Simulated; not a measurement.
# A computed series for Os: response to strain

The reference is Os in the hcp (Mg type) structure (space group P6_3/mmc, No. 194; a = 2.7380 Å, c = 4.3184 Å; relaxed with 0.1 eV smearing). Axes: x lies along a and z along c of the hexagonal cell.

Strains are applied to the cell and any free atomic positions relax; under biaxial strain the out-of-plane vector relaxes too; under stress the whole cell relaxes.

Method: r2SCAN, PAW, 500 eV (without spin-orbit coupling).

Notes on the quantities. pressure: mean of the normal stresses, compression positive.

```tsv
case	volume per atom	pressure	space group
base	14.02 Å³	0.0 GPa	P6_3/mmc (No. 194)
biaxial strain −0.43 %, plane normal [001], relaxed out of plane	13.93 Å³	2.6 GPa	P6_3/mmc (No. 194)
biaxial strain +0.43 %, plane normal [001], relaxed out of plane	14.11 Å³	-2.5 GPa	P6_3/mmc (No. 194)
biaxial strain +2.97 %, plane normal [001], relaxed out of plane	14.62 Å³	-14.6 GPa	P6_3/mmc (No. 194)
isotropic strain −1.52 %	13.39 Å³	21.9 GPa	P6_3/mmc (No. 194)
uniaxial strain ε_yy = +0.66 %	14.11 Å³	-2.7 GPa	Cmcm (No. 63)
tensor shear ε_xz = −3.95 %	14.00 Å³	2.6 GPa	C2/c (No. 15)
uniaxial stress, 2 GPa compression along z	14.00 Å³	–	P6_3/mmc (No. 194)
uniaxial stress, 3 GPa compression along x	13.98 Å³	–	Cmcm (No. 63)
tensor shear ε_xy = −3.33 %	14.00 Å³	…	P2_1/m (No. 11)
```

**Question.** Complete the table.

**Answer.** 
- tensor shear ε_xy = −3.33 %, pressure: 1.8 GPa

Beyond what the load breaks, stability against distortions was not tested. The final runs are not spin-polarised.
